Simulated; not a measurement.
Cell and atoms of amorphous Si$_{24}$O$_{18}$C$_{12}$N$_{12}$H$_{6}$:

```xyz
72
Lattice="10.1163 -0.4067 0.1904 -0.4057 9.9078 -0.0931 0.1908 -0.0938 9.4992" Properties=species:S:1:pos:R:3 pbc="T T T"
Si     1.5980     5.6716     5.4871
Si     9.3471     5.3306     4.9375
Si     8.7509     1.0868     7.9669
Si     3.5692     7.3224     5.9277
Si     0.7661     5.9315     7.7115
Si     4.5321     4.7563     3.4491
Si     8.4847     4.0321     6.8253
Si     7.5396     9.2774     2.5297
Si     4.0956     0.2250     0.4278
Si     3.5148     1.6814     2.2603
Si     3.6070     6.6246     8.7141
Si     5.4494     3.4971     6.0773
Si     3.1928     6.0006     2.0169
Si     7.0022     0.8406     0.2482
Si     1.8778     8.6939     8.3280
Si     7.6022     7.5510     0.0971
Si     3.3043     4.2832     8.9665
Si     0.6063     8.2884     4.6425
Si     4.6624     0.6642     7.3165
Si     5.7562     0.9981     4.3699
Si     7.3448     6.1911     2.6884
Si     8.9470     7.7841     7.0600
Si     0.8822     0.1917     3.1691
Si     1.2787     7.4282     1.6065
O      8.4547    -0.1079     5.5519
O      9.4711     0.0005     2.8057
O      4.5782     5.3112     8.4473
O      1.8830     7.5377     5.4165
O      6.8701     0.3757     3.3407
O      4.3337     1.0872     3.5665
O      9.4116     4.7132     8.0539
O      6.0639     5.3343     3.2230
O      0.9816     0.0435     4.8600
O      7.5420     7.3828     7.9335
O      8.5866     5.3832     3.4603
O      1.8908     1.2909     2.5301
O      6.1550     2.4896     4.9552
O      8.7968     2.4267     6.9874
O      7.0645     6.3102     1.0521
O      5.6223     0.3589     8.7606
O      1.7210     8.6565     0.4991
O      7.3629     7.7723     3.1959
C      9.6114     7.1159     9.5828
C      3.0644     0.4418     8.3095
C      4.2156     8.5625     1.2642
C      5.5130    -0.1599     5.8471
C      3.7942     3.5006     2.2034
C      3.9483     7.2939     0.8870
C      3.4432     2.8128     7.9499
C      0.2349     7.7799     8.0880
C      8.9132    -0.3043     6.6840
C      2.4976     1.8001     8.3043
C      3.4304     5.5687     5.5113
C      1.1866     2.2001     8.4301
N      0.9281     8.4067     2.9738
N     10.2073     1.0582     8.9814
N      9.8081     6.7008     1.2003
N      9.3558     7.0358     5.5285
N      4.6826     8.4187     5.2726
N      3.2892     7.8455     7.5863
N      4.3631     4.5150     5.1671
N      3.2186     4.3379     1.2272
N      2.1074     5.5916     8.8024
N      6.7738     4.2773     6.9026
N      4.5399     2.4091     7.1441
N      7.2285     9.1248     0.7923
H      6.4401     4.9653     7.5850
H      5.2985     8.0671     4.5387
H      0.9402     3.2048     8.0908
H      4.4172     8.7675     2.3254
H      6.5275    -0.2471     6.2683
H      0.2382     0.6741     9.4163
```

Calculation: PBE, scalar-relativistic without spin-orbit coupling (plane waves to 420 eV, PAW). In the spin-polarised cell the level spacing at the Fermi energy can part levels of unlike spin.

It comes from a melt-quench run on a machine-learned potential (CHGNet), relaxed afterwards by DFT. O and N atoms were pushed apart under 1.9 Å during the dynamics, to hinder bonds among them. The hot cell started wider than the set density and was brought back towards it in steps. It is the lowest in DFT energy of 2 quenches. It is a model cell: composition and starting density were chosen by hand, and all elements were melted together. No dispersion term was used. Its density started from a set value of 2.25 and ended at 2.24 g/cm³. Cooling (nominally 710 K/ps over its main leg) ran many orders faster than in experiment, which tends to leave more defects and strain. One small periodic cell is one sample of the glass; other quenches scatter about these values. Volume and shape were free in the relaxation. Stress components on the final sampling reach 0.7 GPa. On a 2×2×2 Γ-centred mesh force components of up to 0.22 eV/Å stay, since the relaxation ran on the zone centre alone. Cycles of charging lowered its energy after that relaxation.

Cut-offs for bonds: Si-Si 2.60 Å, Si-O 2.06 Å, Si-C 2.19 Å, Si-N 2.04 Å, Si-H 1.70 Å, O-O 1.58 Å, O-C 1.70 Å, O-N 1.64 Å, O-H 1.16 Å, C-C 1.78 Å, C-N 1.68 Å, C-H 1.32 Å, N-N 1.70 Å, N-H 1.28 Å, H-H 0.90 Å. Two cations that share two anions don't count as bonded, nor two that share one unless they lie closer than Si-Si 2.38 Å, Si-C 2.00 Å, C-C 1.63 Å.

Give the coordination numbers, mean bond lengths and angles.


```json
{
  "Mean coordination of Si": "3.96 (1 with 3, 23 with 4)",
  "Mean coordination of O": "2.06 (1 with 1, 15 with 2, 2 with 3)",
  "Mean coordination of C": "3.25 (9 with 3, 3 with 4)",
  "Mean coordination of N": "2.92 (1 with 2, 11 with 3)",
  "Mean coordination of H": "1.00 (6 with 1)",
  "Mean Si-O bond": "1.687 Å (spread 0.062 Å, 36 counted)",
  "Mean Si-N bond": "1.761 Å (spread 0.040 Å, 26 counted)",
  "Mean Si-C bond": "1.885 Å (spread 0.057 Å, 19 counted)",
  "Mean Si-Si bond": "2.409 Å (spread 0.047 Å, 7 counted)",
  "Bond angle at Si": "mean 108.8°, spread 13.2°",
  "Bond angle at O": "mean 129.2°, spread 23.3°",
  "Bond angle at C": "mean 115.0°, spread 11.9°",
  "Bond angle at N": "mean 118.3°, spread 13.6°"
}
```

Which atoms depart from the most common coordination of their element?

Si14 has 3 (N66 1.86 Å, O40 1.90 Å, Si3 2.39 Å); O25 has 1 (C51 1.24 Å); O28 has 3 (Si18 1.67 Å, Si4 1.78 Å, Si1 1.89 Å); O40 has 3 (Si19 1.76 Å, Si9 1.79 Å, Si14 1.90 Å); C44 has 4 (C52 1.47 Å, Si15 1.83 Å, Si19 1.89 Å, Si9 2.05 Å); C46 has 4 (H71 1.10 Å, N59 1.48 Å, Si19 1.89 Å, Si20 1.89 Å); C50 has 4 (C43 1.52 Å, Si15 1.90 Å, Si22 1.90 Å, Si5 1.96 Å); N57 has 2 (C43 1.29 Å, Si24 1.73 Å).
